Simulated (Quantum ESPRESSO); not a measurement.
**Worked example: self-consistent single point of Ti₃Sn (P6_3/mmc, 8 atoms in the cell) in Quantum ESPRESSO**

Computed with PBEsol, PseudoDojo standard norm-conserving (PBESOL) pseudopotentials (plane waves; Quantum ESPRESSO 7.5).

Input:

```fortran
&control
 calculation = 'scf'
 prefix = 'ti3sn'
 outdir = './tmp/'
 pseudo_dir = './'
 tprnfor = .true.
 tstress = .true.
/
&system
 ibrav = 0
 nat = 8
 ntyp = 2
 ecutwfc = 85
 occupations = 'smearing'
 smearing = 'gaussian'
 degauss = 0.0147
/
&electrons
 conv_thr = 1e-10
 mixing_beta = 0.7
/
ATOMIC_SPECIES
Ti    47.8670  Ti.upf
Sn   118.7100  Sn.upf
ATOMIC_POSITIONS angstrom
Ti    0.00000000    1.68200341    3.56716500
Ti    2.95608998    3.43809463    1.18905500
Ti    4.45552228    0.84100170    1.18905500
Ti   -1.49943230    4.27909633    3.56716500
Ti    1.49943230    4.27909633    3.56716500
Ti    1.45665768    0.84100170    1.18905500
Sn    2.95608998    1.70669935    3.56716500
Sn    0.00000000    3.41339869    1.18905500
K_POINTS automatic
4 4 4  0 0 0
CELL_PARAMETERS angstrom
   5.91217996     0.00000000     0.00000000
  -2.95608998     5.12009804     0.00000000
   0.00000000     0.00000000     4.75622000
```

The program printed (abridged):

```
     Message from routine setup:
     using ibrav=0 with symmetry is DISCOURAGED, use correct ibrav instead
     G-vector sticks info
     --------------------
     sticks:   dense  smooth     PW     G-vecs:    dense   smooth      PW
     Sum        2917    2917    805               102965   102965   14943

     bravais-lattice index     =            0
     lattice parameter (alat)  =      11.1724  a.u.
     unit-cell volume          =     971.5932 (a.u.)^3
     number of atoms/cell      =            8
     number of atomic types    =            2
     number of electrons       =       100.00
     number of Kohn-Sham states=           60
     kinetic-energy cutoff     =      85.0000  Ry
     charge density cutoff     =     340.0000  Ry
     scf convergence threshold =      1.0E-10
     mixing beta               =       0.7000
     number of iterations used =            8  plain     mixing
     Exchange-correlation= PBESOL
                           (   1   4  10   8   0   0   0)

     crystal axes: (cart. coord. in units of alat)
               a(1) = (   1.000000   0.000000   0.000000 )
               a(2) = (  -0.500000   0.866025   0.000000 )
               a(3) = (   0.000000   0.000000   0.804478 )

     reciprocal axes: (cart. coord. in units 2 pi/alat)
               b(1) = (  1.000000  0.577350 -0.000000 )
               b(2) = (  0.000000  1.154701  0.000000 )
               b(3) = (  0.000000 -0.000000  1.243042 )

     ./Ti.upf
     Pseudo is Norm-conserving + core correction, Zval = 12.0
     Using radial grid of 1586 points,  6 beta functions with:

     ./Sn.upf
     Pseudo is Norm-conserving + core correction, Zval = 14.0
     Using radial grid of 1630 points,  8 beta functions with:

     atomic species   valence    mass     pseudopotential
     Ti               12.00    47.86700     Ti( 1.00)
     Sn               14.00   118.71000     Sn( 1.00)

     24 Sym. Ops., with inversion, found (12 have fractional translation)

   Cartesian axes

     site n.     atom                  positions (alat units)
         1        Ti     tau(   1) = (   0.0000000   0.2844980   0.6033587  )
         2        Ti     tau(   2) = (   0.5000000   0.5815274   0.2011196  )
         3        Ti     tau(   3) = (   0.7536175   0.1422490   0.2011196  )
         4        Ti     tau(   4) = (  -0.2536175   0.7237764   0.6033587  )
         5        Ti     tau(   5) = (   0.2536175   0.7237764   0.6033587  )
         6        Ti     tau(   6) = (   0.2463825   0.1422490   0.2011196  )
         7        Sn     tau(   7) = (   0.5000000   0.2886751   0.6033587  )
         8        Sn     tau(   8) = (   0.0000000   0.5773503   0.2011196  )

     number of k points=    12  Gaussian smearing, width (Ry)=  0.0147
                       cart. coord. in units 2pi/alat
        k(    1) = (   0.0000000   0.0000000   0.0000000), wk =   0.0312500
        k(    2) = (   0.0000000   0.0000000   0.3107604), wk =   0.0625000
        k(    3) = (   0.0000000   0.0000000  -0.6215209), wk =   0.0312500
   [... 9 lines left out ...]

     Dense  grid:   102965 G-vectors     FFT dimensions: (  72,  72,  54)

     Initial potential from superposition of free atoms

     starting charge      99.9883, renormalised to     100.0000

     Self-consistent Calculation

     iteration #  1     ecut=    85.00 Ry     beta= 0.70
     Davidson diagonalization with overlap
     ethr =  1.00E-02,  avg # of iterations =  2.4

     Threshold (ethr) on eigenvalues was too large:
     Diagonalizing with lowered threshold

     Davidson diagonalization with overlap
     ethr =  1.71E-04,  avg # of iterations =  5.8

     total energy              =   -1026.35725271 Ry
     estimated scf accuracy    <       0.26881736 Ry

     iteration #  2     ecut=    85.00 Ry     beta= 0.70
     Davidson diagonalization with overlap
     ethr =  2.69E-04,  avg # of iterations =  4.2

     total energy              =   -1026.42044552 Ry
     estimated scf accuracy    <       0.12325331 Ry

     iteration #  3     ecut=    85.00 Ry     beta= 0.70
     Davidson diagonalization with overlap
     ethr =  1.23E-04,  avg # of iterations =  3.2

     total energy              =   -1026.45018810 Ry
     estimated scf accuracy    <       0.01048248 Ry

   [... 7 blocks of this kind left out ...]

     iteration # 11     ecut=    85.00 Ry     beta= 0.70
     Davidson diagonalization with overlap
     ethr =  4.23E-13,  avg # of iterations =  8.8

     total energy              =   -1026.45357423 Ry
     estimated scf accuracy    <          1.2E-10 Ry

     iteration # 12     ecut=    85.00 Ry     beta= 0.70
     Davidson diagonalization with overlap
     ethr =  1.18E-13,  avg # of iterations =  5.8

     End of self-consistent calculation

          k = 0.0000 0.0000 0.0000 ( 12879 PWs)   bands (ev):

   -42.5477 -42.4745 -42.4745 -42.4651 -42.4345 -42.4345 -19.1350 -19.0767
   -19.0326 -19.0326 -18.9788 -18.9788 -18.9672 -18.9672 -18.9667 -18.8877
   -18.7523 -18.7523 -18.7364 -18.6852 -18.6305 -18.6305 -18.6182 -18.6182
    -6.9273  -6.9273  -6.9200  -6.9200  -6.9142  -6.9105  -6.9105  -6.9057
    -6.8886  -6.8886   4.5246   6.6383  10.9185  10.9185  11.0024  11.3699
    11.3699  11.6105  12.1340  12.7606  12.7606  12.8240  13.0931  13.0931
    13.1175  13.5538  14.4377  14.5005  14.5005  14.5307  14.5307  15.7225
    15.7225  15.9342  15.9498  15.9498

          k = 0.0000 0.0000 0.3108 ( 12908 PWs)   bands (ev):

   -42.5356 -42.4773 -42.4686 -42.4686 -42.4403 -42.4403 -19.1056 -19.0911
   -19.0911 -19.0728 -19.0293 -19.0293 -18.9480 -18.8673 -18.8673 -18.8658
   -18.7588 -18.7406 -18.7389 -18.7389 -18.6302 -18.6302 -18.6213 -18.6213
    -6.9271  -6.9271  -6.9254  -6.9254  -6.9119  -6.9057  -6.9042  -6.9042
    -6.8920  -6.8920   4.8902   6.4424  10.6138  10.7722  11.1166  11.1166
    11.8046  11.8046  12.0762  12.6063  12.6063  12.9484  12.9484  13.4123
    13.4600  13.7122  14.2830  14.2830  14.3943  14.3943  14.7589  15.5928
    15.6505  15.6505  15.6870  15.6871

   [... 10 blocks of this kind left out ...]

     the Fermi energy is    14.0514 ev

!    total energy              =   -1026.45357423 Ry
     estimated scf accuracy    <          1.8E-12 Ry
     smearing contrib. (-TS)   =      -0.01197622 Ry
     internal energy E=F+TS    =   -1026.44159800 Ry

     The total energy is F=E-TS. E is the sum of the following terms:
     one-electron contribution =    -304.64136520 Ry
     hartree contribution      =     200.41333563 Ry
     xc contribution           =    -191.41719611 Ry
     ewald contribution        =    -730.79637232 Ry

     convergence has been achieved in  12 iterations

     Forces acting on atoms (cartesian axes, Ry/au):

     atom    1 type  1   force =     0.00000000   -0.00045053    0.00000000
     atom    2 type  1   force =    -0.00000000    0.00045053    0.00000000
     atom    3 type  1   force =     0.00039017   -0.00022527    0.00000000
     atom    4 type  1   force =    -0.00039017    0.00022527    0.00000000
     atom    5 type  1   force =     0.00039017    0.00022527    0.00000000
     atom    6 type  1   force =    -0.00039017   -0.00022527    0.00000000
     atom    7 type  2   force =     0.00000000    0.00000000    0.00000000
     atom    8 type  2   force =     0.00000000   -0.00000000    0.00000000

     Total force =     0.001104     Total SCF correction =     0.000000

          total   stress  (Ry/bohr**3)                   (kbar)     P=      -42.23
  -0.00028205   0.00000000  -0.00000000          -41.49        0.00       -0.00
   0.00000000  -0.00028205   0.00000000            0.00      -41.49        0.00
  -0.00000000   0.00000000  -0.00029711           -0.00        0.00      -43.71

   JOB DONE.
```

The run converged in 12 iterations.

The starting cell comes from a database of computed structures (which also holds hypothetical and non-ambient phases and stackings), without a prior relaxation at this level. Spin polarisation is off. With a pressure of about -4 GPa the cell is away from its equilibrium volume at this level.

Cost on one core of a shared machine: roughly 4 min.
